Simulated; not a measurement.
# What uniaxial strain ε_zz = +3.00 % does to InAs

The parent structure is InAs in the zinc blende structure (space group F-43m, No. 216; a = 6.1863 Å). Axes: x, y, z lie along the cube axes.

One thing is altered: the cell is stretched by 3.00 % along z with no lateral relaxation; the atoms relax in the strained cell.

Calculations: PBE (plane waves to 420 eV, PAW, no SOC). Γ-centred 9×9×9 mesh, Fermi–Dirac width 0.05 eV.

Space group: I-4m2 (No. 119) (base F-43m (No. 216))
Shortest interatomic distance: 270.6 pm (base 267.9 pm)
Energy relative to the base (free energy F): +5.7 meV/atom
Band gap: zero (base zero)
Stress (xx, yy, zz, yz, xz, xy; compression positive): (-1.0, -1.0, -2.0, 0.0, 0.0, 0.0) GPa (rough)

Without a gap, meshes like the base's 9×9×9 leave anisotropic stresses uncertain by several tenths of a GPa, and small strain energies with them. Whether these cells are dynamically stable was not tested. The final runs are not spin-polarised. A zero or small gap of InAs can be the functional's error rather than a property of the material.

The program is a quantum-chemistry and plane-wave code.
